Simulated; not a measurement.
GeSe in the GeS type structure (space group Pnma, No. 62; layered, stacked along the Cartesian x axis)

```
CELL_PARAMETERS angstrom
     10.96162     0.00000     0.00000
      0.00000     3.87613     0.00000
      0.00000     0.00000     4.43143
ATOMIC_POSITIONS crystal
  Ge 0.12323 0.25000 0.11389
  Ge 0.37677 0.75000 0.61389
  Ge 0.87677 0.75000 0.88611
  Ge 0.62323 0.25000 0.38611
  Se 0.85452 0.25000 0.49840
  Se 0.64548 0.75000 0.99840
  Se 0.14548 0.75000 0.50160
  Se 0.35452 0.25000 0.00160
```

The values are results of PBE-D3(BJ) (PAW; 420 eV plane waves; spin-orbit coupling left out), earlier PAW set, not measurements. k-mesh 3×9×8 (Γ-centred); smearing 0.05 eV (Fermi–Dirac).

The volume per atom comes out as 23.54 Å³ and the density is 5.35 g/cm³. The band gap is 0.73 eV, indirect, Γ–Z (67 % along) → another point on Γ–Z, close to Γ. The electron mass comes out as 0.081 mₑ along a, 1.2 mₑ along b, 1.5 mₑ along c. The total energy is -4882.621 eV/atom (σ→0; compares only within this code and set-up).

Effective masses come from finite differences of ±0.01 Å⁻¹. Stability against distortions was not tested. The D3 term's C6 switches between coordination references near this geometry, which can add small steps to energies.
